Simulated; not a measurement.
```xyz
32
Lattice="-6.3022 6.3097 6.3007 6.3096 -6.3126 6.3110 6.3032 6.3136 -6.3036" Properties=species:S:1:pos:R:3 pbc="T T T"
In     6.3965     3.0780    -3.1097
In     6.4001    -0.0352    -0.1418
In     6.2839    -3.2962     3.1597
In     3.0723     6.3855    -3.2493
In     0.0375     0.2048     0.0703
In     3.2231     3.0643     0.1067
In     3.0587     0.0768     3.2000
In     6.2130     3.1005     3.0814
In     3.1164    -3.1965     6.2191
In     0.0095     6.5070     0.0330
In     0.2134     3.1930     3.1548
In     3.1102     6.2728     3.1528
In     0.0510    -0.1306     6.3848
In     3.0574     3.1646     6.1893
In    -3.1222     6.4512     3.1625
In    -3.2668     3.0477     6.4382
As     1.5789    -1.5966     4.7247
As     7.8254     1.5931     1.4818
Sb     1.5701     4.7146    -1.5323
Sb    -1.5248     1.5715     4.7467
P      1.6333     1.6188     1.6202
As     4.6963     4.7158     1.6069
As     4.6784     1.6091     4.7140
Sb    -4.7693     4.7502     4.7328
Sb    -1.5477     4.7410     1.5654
P      1.5723     7.8460     1.6637
P      1.6288     4.7474     4.6808
As     4.6866    -4.7796     4.7193
As     1.5840     1.5634     7.8408
Sb     4.7493     4.7111    -4.7604
As     4.7864     1.5896    -1.5475
Sb     4.7253    -1.5544     1.5888
```

The mixing enthalpy is taken against the end members in the zinc blende type, relaxed in the same cell and mesh.

Method: PBE (plane waves to 420 eV, PAW). Spin–orbit coupling is left out; with elements this heavy it can move edges by tenths of an eV. Its k-point mesh 3×3×3, Fermi–Dirac width 0.01 eV.

Problem. Give the composition and order of this alloy cell, and its volume, bond lengths, mixing enthalpy and gap.

Solution. A 32-atom cell of In(P,As,Sb) started in the zinc blende structure, site fractions P 0.188, As 0.438, Sb 0.375, short-range order -0.09 among the nearest mixed sites of the first mixed sublattice (0 is random, a negative value favours unlike neighbours), space group P1 at the end.
The volume per atom is 31.37 Å³, the As–In bonds (within 1.22 times the sum of covalent radii) is 2.697 Å on average, from 2.661 to 2.732 (28) and the In–Sb bonds (within 1.22 times the sum of covalent radii) is 2.835 Å on average, from 2.807 to 2.861 (24). The In–P bonds (within 1.22 times the sum of covalent radii) is 2.622 Å on average, from 2.598 to 2.657 (12). The mixing enthalpy per site of the mixed sublattice is 47 meV. The departure of the mean lattice parameter from Vegard's line is under 0.15 %, inside the noise of the relaxations and the PBE gap over the mesh and listed points off it is closed or nearly so.
